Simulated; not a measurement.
Subject: the energy change on adding 2 O to slab B from O2 (gas). Reaction: cell B + O2 (gas) → cell A. A negative value means that the right-hand side lies lower.

Cell A: a stack of composition Cu36Ni4O2 built on Cu (fcc, Fm-3m) (100), with 36 atoms on that crystal's sites, 42 atoms, square cell of 5.13 Å (26.4 Å²), symmetry P4mm within 0.02 Å, 16.9 Å thick under 16 Å of vacuum, in-plane vectors held at the crystal's, which may strain the added film; planes from bottom to top: Cu4 × 9 | Ni4 | O2, its two faces unlike (dipole correction applied); against B it holds 2 O more, on a cell with four atoms a plane; spin state with PBE: parallel moments, net moment 2.0 μB a cell, k-point mesh 7×7×1.
```xyz
42
Lattice="5.1334 0.0000 0.0000 0.0000 5.1334 0.0000 0.0000 0.0000 33.1271" Properties=species:S:1:pos:R:3 pbc="T T T"
Cu     0.0000     0.0000     8.0479
Cu     2.5667     0.0000     8.0480
Cu     0.0000     2.5667     8.0480
Cu     2.5667     2.5667     8.0479
Cu     1.2833     1.2833     9.8089
Cu     3.8500     1.2833     9.8089
Cu     1.2833     3.8500     9.8089
Cu     3.8500     3.8500     9.8089
Cu     0.0000     0.0000    11.6295
Cu     2.5667     0.0000    11.6290
Cu     0.0000     2.5667    11.6290
Cu     2.5667     2.5667    11.6295
Cu     1.2833     1.2833    13.4425
Cu     3.8500     1.2833    13.4425
Cu     1.2833     3.8500    13.4425
Cu     3.8500     3.8500    13.4425
Cu     0.0000     0.0000    15.2540
Cu     2.5667     0.0000    15.2536
Cu     0.0000     2.5667    15.2536
Cu     2.5667     2.5667    15.2540
Cu     1.2833     1.2833    17.0640
Cu     3.8500     1.2833    17.0640
Cu     1.2833     3.8500    17.0640
Cu     3.8500     3.8500    17.0640
Cu     0.0000     0.0000    18.8691
Cu     2.5667     0.0000    18.8698
Cu     0.0000     2.5667    18.8698
Cu     2.5667     2.5667    18.8691
Cu     1.2833     1.2833    20.6865
Cu     3.8500     1.2833    20.6865
Cu     1.2833     3.8500    20.6865
Cu     3.8500     3.8500    20.6865
Cu     0.0000     0.0000    22.5426
Cu     2.5667     0.0000    22.4439
Cu     0.0000     2.5667    22.4439
Cu     2.5667     2.5667    22.5426
Ni     1.2833     1.2833    24.3941
Ni     3.8500     1.2833    24.3941
Ni     1.2833     3.8500    24.3941
Ni     3.8500     3.8500    24.3941
O      0.0000     2.5667    24.9513
O      2.5667     0.0000    24.9513
```

Cell B: a stack of composition Cu36Ni4 built on Cu (fcc, Fm-3m) (100), with 36 atoms on that crystal's sites, 40 atoms, square cell of 5.13 Å (26.4 Å²), symmetry P4mm within 0.02 Å, 16.1 Å thick under 16 Å of vacuum, in-plane vectors held at the crystal's, which may strain the added film; planes from bottom to top: Cu4 × 9 | Ni4, its two faces unlike (dipole correction applied); spin state with PBE: parallel moments, net moment 2.0 μB a cell, k-point mesh 7×7×1.
```yaml
crystal:
  lattice:
    - [5.13338, 0.00000, 0.00000]
    - [0.00000, 5.13338, 0.00000]
    - [0.00000, 0.00000, 32.26460]
  atoms:
    - { symbol: Cu, position: [0.00000, 0.00000, 0.25024] }
    - { symbol: Cu, position: [0.50000, 0.00000, 0.25024] }
    - { symbol: Cu, position: [0.00000, 0.50000, 0.25024] }
    - { symbol: Cu, position: [0.50000, 0.50000, 0.25024] }
    - { symbol: Cu, position: [0.25000, 0.25000, 0.30471] }
    - { symbol: Cu, position: [0.75000, 0.25000, 0.30471] }
    - { symbol: Cu, position: [0.25000, 0.75000, 0.30471] }
    - { symbol: Cu, position: [0.75000, 0.75000, 0.30471] }
    - { symbol: Cu, position: [0.00000, 0.00000, 0.36103] }
    - { symbol: Cu, position: [0.50000, 0.00000, 0.36103] }
    - { symbol: Cu, position: [0.00000, 0.50000, 0.36103] }
    - { symbol: Cu, position: [0.50000, 0.50000, 0.36103] }
    - { symbol: Cu, position: [0.25000, 0.25000, 0.41712] }
    - { symbol: Cu, position: [0.75000, 0.25000, 0.41712] }
    - { symbol: Cu, position: [0.25000, 0.75000, 0.41712] }
    - { symbol: Cu, position: [0.75000, 0.75000, 0.41712] }
    - { symbol: Cu, position: [0.00000, 0.00000, 0.47307] }
    - { symbol: Cu, position: [0.50000, 0.00000, 0.47307] }
    - { symbol: Cu, position: [0.00000, 0.50000, 0.47307] }
    - { symbol: Cu, position: [0.50000, 0.50000, 0.47307] }
    - { symbol: Cu, position: [0.25000, 0.25000, 0.52904] }
    - { symbol: Cu, position: [0.75000, 0.25000, 0.52904] }
    - { symbol: Cu, position: [0.25000, 0.75000, 0.52904] }
    - { symbol: Cu, position: [0.75000, 0.75000, 0.52904] }
    - { symbol: Cu, position: [0.00000, 0.00000, 0.58497] }
    - { symbol: Cu, position: [0.50000, 0.00000, 0.58497] }
    - { symbol: Cu, position: [0.00000, 0.50000, 0.58497] }
    - { symbol: Cu, position: [0.50000, 0.50000, 0.58497] }
    - { symbol: Cu, position: [0.25000, 0.25000, 0.64097] }
    - { symbol: Cu, position: [0.75000, 0.25000, 0.64097] }
    - { symbol: Cu, position: [0.25000, 0.75000, 0.64097] }
    - { symbol: Cu, position: [0.75000, 0.75000, 0.64097] }
    - { symbol: Cu, position: [0.00000, 0.00000, 0.69727] }
    - { symbol: Cu, position: [0.50000, 0.00000, 0.69727] }
    - { symbol: Cu, position: [0.00000, 0.50000, 0.69727] }
    - { symbol: Cu, position: [0.50000, 0.50000, 0.69727] }
    - { symbol: Ni, position: [0.25000, 0.25000, 0.75023] }
    - { symbol: Ni, position: [0.75000, 0.25000, 0.75023] }
    - { symbol: Ni, position: [0.25000, 0.75000, 0.75023] }
    - { symbol: Ni, position: [0.75000, 0.75000, 0.75023] }
```

Reference: an isolated O2 molecule (triplet) in a box of 11 × 11 × 13 Å.

Computed with an electronic-structure code (plane waves, PAW), the program's default PAW set, cutoff 420 eV, 500 eV for r2SCAN. The structures are at rest with PBE, within the held lattices; other levels are single points on them. Neutral cells; Fermi-Dirac smearing of at most 0.10 eV in the solids, energies taken to zero width. The lattices are those relaxed with PBE or held as stated, so at other levels the solids can be strained, which adds to the spread. Larger cells are relaxed from a start prepared with the learned potential CHGNet, on a coarser mesh till forces fall under 0.03 eV/Å, which some starts already meet. A dispersion term (D3(BJ), or D4 for r2SCAN) was computed beside these levels and is taken off wherever the name lacks it. Nuclei at rest; no vibrational terms. The structures are the rest points that the relaxations reached, not proven lowest. The d electrons get no Hubbard U. No search over spin orders was made beyond those shown. No correction for cell size. The state moves with the level: A has a net moment of 2.8 μB with r2SCAN and 2.0 μB with PBE; B has a net moment of 3.2 μB with r2SCAN and 2.0 μB with PBE. Small moments in a metal shrink under a smearing of 0.1 eV, so the spin state is less sure. Cell A has symmetry P4mm within 0.02 Å and got no random move, so less symmetric positions, which may lie lower, weren't tried. Cell B has symmetry P4mm within 0.02 Å and got no random move, so less symmetric positions, which may lie lower, weren't tried.

### Question
Give the value at the level r2SCAN.

### Answer
-6.02 eV, for cell B + O2 (gas) → cell A.

### Question
What do the other levels give, and how wide is the spread?

### Answer
```
Method  value (eV)  less r2SCAN
------  ----------  -----------
PBE          -5.50         0.52
```

The levels shown span 0.52 eV, from r2SCAN (-6.02) to PBE (-5.50).

The program is a quantum-chemistry and plane-wave code.
